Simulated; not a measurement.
**Relaxation of the atoms of NbAgSe2O7 (Cmcm, 22 atoms in the cell) at several settings**

```
NbAgSe2O7
1.0
    5.52815    -3.98366     0.00000
    5.52815     3.98366     0.00000
    0.00000     0.00000     7.52867
Ag Nb Se O
2 2 4 14
Direct
  0.50000   0.50000   0.00000
  0.50000   0.50000   0.50000
  0.00000   0.00000   0.50000
  0.00000   0.00000   0.00000
  0.53111   0.05261   0.25000
  0.46889   0.94739   0.75000
  0.05261   0.53111   0.75000
  0.94739   0.46889   0.25000
  0.39790   0.30850   0.25000
  0.60210   0.69150   0.75000
  0.30850   0.39790   0.75000
  0.69150   0.60210   0.25000
  0.70200   0.03860   0.43200
  0.29800   0.96140   0.93200
  0.03860   0.70200   0.56800
  0.96140   0.29800   0.06800
  0.29800   0.96140   0.56800
  0.70200   0.03860   0.06800
  0.96140   0.29800   0.43200
  0.03860   0.70200   0.93200
  0.91270   0.08730   0.75000
  0.08730   0.91270   0.25000
```

Base: PBEsol, default PAW files made with PBE. Its settings: basis.ecutwfc = 420 eV; kpoints.mp_grid.grid = 3 3 3; kpoints.mp_grid.shift = 0.5 0.5 0.5; hamiltonian.xc = pbesol; hamiltonian.pseudopotentials = {kind: paw} (the program's default PAW files); scf.occupations.method = methfessel_paxton; scf.occupations.width = 0.05 eV. Starting volume 15.07 Å³ per atom.

Each line gives the change from the base single point and the result:

- atoms moved at random; relax: default → atoms; relax.f_tol: default → 0.1 eV/Å: pressure -2.25 GPa; largest force (vector length) 0.027 eV/Å; relaxation steps 9; free energy against the base single point -22.1 meV/atom.
- atoms moved at random; relax: default → atoms; relax.f_tol: default → 0.03 eV/Å: pressure -2.27 GPa; largest force (vector length) 0.026 eV/Å; relaxation steps 8; free energy against the base single point -22.1 meV/atom.
- atoms moved at random; scf.convergence.dr2_threshold: default (1e-07 eV) → 0.001 eV; relax: default → atoms; relax.f_tol: default → 0.03 eV/Å: pressure -2.26 GPa; largest force (vector length) 0.024 eV/Å; relaxation steps 7; free energy against the base single point -22.1 meV/atom.

The starting cell comes from a database of published, mostly measured structures (it also holds non-ambient and calculated ones), without a prior relaxation at this level. Its lattice was rescaled by a random factor within 2.5 % of one. In the base run, forces exceed 1 eV/Å. The program's pressure includes its estimate of the finite-basis (Pulay) stress.

Keys are those of the program.
